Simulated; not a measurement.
Consider a periodic stack without vacuum, rock-salt TiC (1 1 1) on corundum (0 0 1), 3 O on C sites at each interface (film strained to the substrate, started from cuts of the bulks and a machine-learned relaxation; slabs Al36O54 and O6C22Ti28, which can lie off the formulas): substrate slab Al36O54, film O6C22Ti28, surface cells [[-1, 1], [-2, -1]] and [[-2, 3], [-3, 1]], film strained by +2.7 and +2.7 %, outermost planes Al/Al and C/Ti as cut, which need not be the usual terminations and can put a slab off its formula. Its start:

```
CELL_PARAMETERS angstrom
      8.32900     0.00000    -0.05758
      4.16450     7.21313    -0.04624
     -5.38419    -2.66735    25.50128
ATOMIC_POSITIONS crystal
  Al 0.73308 0.71590 0.12876
  Al 0.39931 0.38338 0.12888
  Al 0.06598 0.04930 0.12872
  Al 0.70599 0.36172 0.07280
  Al 0.37328 0.02787 0.07310
  Al 0.03795 0.69433 0.07075
  Al 0.06128 0.37900 0.11829
  Al 0.72787 0.04538 0.11837
  Al 0.39388 0.71220 0.11831
  Al 0.76877 0.41127 0.20293
  Al 0.43545 0.07782 0.20310
  Al 0.10187 0.74470 0.20297
  O  0.47403 0.47822 0.08209
  O  0.14092 0.14494 0.08206
  O  0.80731 0.81154 0.08183
  O  0.82403 0.48810 0.08182
  O  0.49009 0.15533 0.08221
  O  0.15624 0.82176 0.08218
  O  0.97889 0.29439 0.16638
  O  0.64545 0.96085 0.16638
  O  0.31313 0.62804 0.16685
  O  0.29215 0.29246 0.16668
  O  0.95835 0.95941 0.16676
  O  0.62583 0.62524 0.16642
  O  0.98172 0.60490 0.16674
  O  0.64839 0.27180 0.16667
  O  0.31502 0.93858 0.16657
  O  0.16673 0.46306 0.08217
  O  0.83330 0.12873 0.08199
  O  0.50029 0.79446 0.08185
  Al 0.82064 0.45242 0.30874
  Al 0.48760 0.11932 0.30923
  Al 0.15432 0.78570 0.30909
  Al 0.11181 0.41897 0.22236
  Al 0.77852 0.08574 0.22240
  Al 0.44478 0.75208 0.22238
  Al 0.81046 0.77765 0.28866
  Al 0.47734 0.44445 0.28870
  Al 0.14377 0.11121 0.28867
  Al 0.18524 0.47690 0.37467
  Al 0.85220 0.14703 0.37475
  Al 0.52181 0.81011 0.37474
  O  0.89465 0.53346 0.25271
  O  0.56131 0.19990 0.25293
  O  0.22789 0.86682 0.25296
  O  0.89603 0.22600 0.25277
  O  0.56252 0.89268 0.25285
  O  0.22919 0.55960 0.25297
  O  0.73137 0.69618 0.33817
  O  0.39708 0.36409 0.33863
  O  0.06545 0.02963 0.33884
  O  0.03898 0.69437 0.33895
  O  0.70564 0.36061 0.33834
  O  0.37300 0.02605 0.33882
  O  0.06769 0.33476 0.33825
  O  0.73561 0.00174 0.33882
  O  0.40163 0.66796 0.33895
  O  0.58853 0.53201 0.25268
  O  0.25531 0.19864 0.25278
  O  0.92171 0.86558 0.25283
  Al 0.23226 0.52657 0.47815
  Al 0.91296 0.18449 0.47835
  Al 0.57010 0.84591 0.47859
  Al 0.86537 0.82174 0.39532
  Al 0.52714 0.48832 0.39544
  Al 0.19859 0.14946 0.39532
  Al 0.89933 0.51522 0.46724
  Al 0.56579 0.18097 0.46552
  Al 0.23391 0.84904 0.46981
  Al 0.91498 0.88575 0.53452
  Al 0.60741 0.52090 0.53473
  Al 0.28035 0.21624 0.53453
  O  0.30808 0.60584 0.42539
  O  0.97894 0.26972 0.42438
  O  0.64698 0.93515 0.42440
  O  0.31537 0.29081 0.42419
  O  0.98538 0.96082 0.42583
  O  0.65010 0.62503 0.42492
  O  0.81895 0.42002 0.50907
  O  0.49197 0.08082 0.50884
  O  0.13791 0.76503 0.51192
  O  0.13220 0.43035 0.50939
  O  0.79896 0.10230 0.50996
  O  0.47069 0.74800 0.51179
  O  0.80869 0.74502 0.51088
  O  0.47094 0.41004 0.50854
  O  0.15605 0.08309 0.51150
  O  0.00414 0.59999 0.42482
  O  0.67111 0.26585 0.42416
  O  0.34114 0.92805 0.42562
  O  0.13316 0.14976 0.62484
  O  0.88239 0.97645 0.60953
  O  0.27931 0.73075 0.62522
  C  0.56811 0.87011 0.62436
  C  0.99931 0.57902 0.62739
  C  0.69281 0.44940 0.61310
  C  0.40637 0.28584 0.61236
  C  0.79816 0.66243 0.70783
  C  0.51681 0.51343 0.70735
  C  0.93680 0.23039 0.70678
  C  0.22736 0.37939 0.70895
  C  0.65524 0.09379 0.70639
  C  0.36691 0.94996 0.70956
  C  0.08363 0.81054 0.70833
  C  0.46376 0.17605 0.80442
  C  0.17876 0.03557 0.80472
  C  0.60980 0.74476 0.80409
  C  0.89339 0.89005 0.80422
  C  0.31973 0.60504 0.80434
  C  0.03632 0.46302 0.80630
  C  0.75014 0.32033 0.80474
  O  0.13291 0.69315 0.90771
  O  0.84812 0.54874 0.90790
  O  0.27746 0.26411 0.90790
  C  0.55690 0.40537 0.90138
  C  0.98806 0.11883 0.90131
  C  0.70285 0.97295 0.90120
  C  0.41641 0.83234 0.90137
  Ti 0.95186 0.40177 0.65363
  Ti 0.66418 0.26651 0.64983
  Ti 0.10944 0.97409 0.65713
  Ti 0.38835 0.12109 0.65584
  Ti 0.82199 0.83665 0.65347
  Ti 0.53564 0.69157 0.65595
  Ti 0.25439 0.54240 0.65423
  Ti 0.62942 0.91917 0.75105
  Ti 0.34469 0.77395 0.75283
  Ti 0.77198 0.48726 0.75237
  Ti 0.05706 0.63250 0.75079
  Ti 0.48964 0.34517 0.75194
  Ti 0.19989 0.20561 0.75337
  Ti 0.91200 0.06295 0.75179
  Ti 0.30309 0.42818 0.84663
  Ti 0.00534 0.28260 0.84687
  Ti 0.44820 0.99155 0.84795
  Ti 0.72375 0.14542 0.84913
  Ti 0.15291 0.86859 0.84800
  Ti 0.86093 0.72383 0.84621
  Ti 0.57119 0.57492 0.84818
  Ti 0.95453 0.94977 0.94268
  Ti 0.67113 0.80543 0.94287
  Ti 0.10321 0.51615 0.94409
  Ti 0.39380 0.65714 0.94293
  Ti 0.81555 0.36705 0.94282
  Ti 0.53822 0.22806 0.94283
  Ti 0.24453 0.08300 0.94251
```

The start was prepared with a machine-learned potential, and the result is one local minimum, with the in-plane cell held and forces under 0.04 eV/Å; the film can end far from its bulk form.

Level of theory: PBE (plane waves to 420 eV, PAW). Spin–orbit coupling is left out; the runs are not spin-polarised; PBE gaps are too small against experiment. Its k-point mesh 4×4×1, Fermi–Dirac width 0.05 eV.

Problem. Predict the relaxed interface.

Solution. 
- interface area: 60.1 Å²
- period: 24.14 Å
- heights between the nearest atoms of the two slabs at the two interfaces: 1.81 and 1.55 Å
- Al–Ti contacts across the interfaces within 1.22 times the sum of covalent radii: 15, mean 3.08 Å
- O–Ti contacts across the interfaces within 1.22 times the sum of covalent radii: 8, mean 2.31 Å
- Al–C contacts across the interfaces within 1.22 times the sum of covalent radii: 2, mean 2.11 Å
- Al–O contacts across the interfaces within 1.22 times the sum of covalent radii: 1, mean 1.90 Å
